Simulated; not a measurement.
End structure of a slab of composition MgB2 (18 atoms a cell, 19.3 Å from the lowest to the highest atom), built from the crystal MgB2 of space group 191, at the in-plane lattice given:

```yaml
crystal:
  lattice:
    - [3.06276, 0.00000, 0.00000]
    - [-1.53138, 2.65243, 0.00000]
    - [0.00000, 0.00000, 36.50000]
  atoms:
    - { symbol: Mg, position: [0.00000, 0.00000, 0.26741] }
    - { symbol: B, position: [0.66667, 0.33333, 0.21918] }
    - { symbol: B, position: [0.33333, 0.66667, 0.21918] }
    - { symbol: Mg, position: [0.00000, 0.00000, 0.36387] }
    - { symbol: B, position: [0.66667, 0.33333, 0.31564] }
    - { symbol: B, position: [0.33333, 0.66667, 0.31564] }
    - { symbol: Mg, position: [0.00000, 0.00000, 0.46019] }
    - { symbol: B, position: [0.66667, 0.33333, 0.41190] }
    - { symbol: B, position: [0.33333, 0.66667, 0.41190] }
    - { symbol: Mg, position: [0.00000, 0.00000, 0.55698] }
    - { symbol: B, position: [0.66667, 0.33333, 0.50855] }
    - { symbol: B, position: [0.33333, 0.66667, 0.50855] }
    - { symbol: Mg, position: [0.00000, 0.00000, 0.65322] }
    - { symbol: B, position: [0.66667, 0.33333, 0.60528] }
    - { symbol: B, position: [0.33333, 0.66667, 0.60528] }
    - { symbol: Mg, position: [0.00000, 0.00000, 0.74902] }
    - { symbol: B, position: [0.66667, 0.33333, 0.70191] }
    - { symbol: B, position: [0.33333, 0.66667, 0.70191] }
```

Slab: 18 atoms; k 12x12x1, smearing 0.1 eV, dipole-corrected; single point; on the structure that PBE left; no spin, no spin-orbit, no U.

Task: Predict the work function of the top face from r2SCAN, at the PBE geometry.

Result: 4.37 eV
